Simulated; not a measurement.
System: CrCl2 (Pnnm, No. 58). Method: r²SCAN (PAW).

Settings: plane-wave cutoff 560 eV, 10×6×6 k mesh (along the axes of the cell as run), Fermi–Dirac smearing 0.01 eV, spin-polarised with parallel moments, scalar-relativistic PAW data made under PBE.

Cell (relaxed at this level):

```yaml
crystal:
  lattice:
    - [3.48826, 0.00000, 0.00000]
    - [0.00000, 6.04033, 0.00000]
    - [0.00000, 0.00000, 6.64859]
  atoms:
    - { symbol: Cr, position: [0.00000, 0.00000, 0.00000] }
    - { symbol: Cr, position: [0.50000, 0.50000, 0.50000] }
    - { symbol: Cl, position: [0.00000, 0.28171, 0.35615] }
    - { symbol: Cl, position: [0.50000, 0.78171, 0.14385] }
    - { symbol: Cl, position: [0.50000, 0.21829, 0.85615] }
    - { symbol: Cl, position: [0.00000, 0.71829, 0.64385] }
```

Problem. Predict the bulk modulus B0, band gap, smallest direct gap on the k points sampled and direct gap at Γ.

Solution. 
- bulk modulus B0 = 16.6 GPa
- band gap = 1.07 eV (indirect)
- smallest direct gap on the k points sampled = 1.26 eV
- direct gap at Γ = 1.37 eV

Note: the magnetic order was assumed, not searched for or taken from measurement; without U or exact exchange, gaps and moments of open d shells tend to come out too small; the bulk modulus comes from volumes at which shape and atoms were relaxed.

The run started spin-polarised and ended ferromagnetic, with 8 μB per cell.

Static lattice: no zero-point or thermal effects.
